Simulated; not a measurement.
P, response to strain

Take P in the black-P type structure (space group Cmce, No. 64; layered, stacked along the Cartesian y axis) as the base. At the level of theory used here, the cell relaxes to a denser, metallic form that is much shorter along z than real black phosphorus, which is a semiconductor at ambient pressure.

```yaml
crystal:
  lattice:
    - [1.67496, -4.94909, 0.00000]
    - [1.67496, 4.94909, 0.00000]
    - [0.00000, 0.00000, 3.82668]
  atoms:
    - { symbol: P, position: [0.88882, 0.11118, 0.05683] }
    - { symbol: P, position: [0.11118, 0.88882, 0.94317] }
    - { symbol: P, position: [0.38882, 0.61118, 0.44317] }
    - { symbol: P, position: [0.61118, 0.38882, 0.55683] }
```

Cartesian axes are those of the cell as printed.

Strains are applied to the cell and any free atomic positions relax; under biaxial strain the out-of-plane vector relaxes too.

Calculations: DFT with PBEsol-D3(BJ), PAW potentials and a 420 eV plane-wave cutoff, scalar-relativistic without spin-orbit coupling.

Notes on the quantities. pressure: mean of the normal stresses, compression positive; energy relative to the base: free energy F.

```tsv
case	pressure	energy relative to the base	volume per atom
base	0.0 GPa	0 meV/atom	15.86 Å³
biaxial strain −0.38 %, plane normal [001], relaxed out of plane	0.3 GPa	–	15.80 Å³
biaxial strain +0.35 %, plane normal [001], relaxed out of plane	-0.3 GPa	–	15.92 Å³
isotropic strain −3.57 %	[?]	[?]	14.22 Å³
isotropic strain −1.94 %	3.5 GPa	[?]	14.96 Å³
isotropic strain −0.19 %	0.3 GPa	+0.1 meV/atom	15.77 Å³
uniaxial strain ε_xx = +0.14 %	-0.1 GPa	0.0 meV/atom	15.88 Å³
uniaxial strain ε_yy = −2.69 %	1.5 GPa	+4.2 meV/atom	15.43 Å³
uniaxial strain ε_yy = +4.48 %	-1.5 GPa	[?]	16.57 Å³
```

### Question
Complete the table.

### Answer

- isotropic strain −3.57 %, pressure: 6.8 GPa
- isotropic strain −3.57 %, energy relative to the base: +33 meV/atom
- isotropic strain −1.94 %, energy relative to the base: +9.5 meV/atom
- uniaxial strain ε_yy = +4.48 %, energy relative to the base: +9.7 meV/atom

Without a gap, meshes like the base's 15×15×12 leave anisotropic stresses uncertain by several tenths of a GPa, and small strain energies with them. Stability against distortions was not tested.
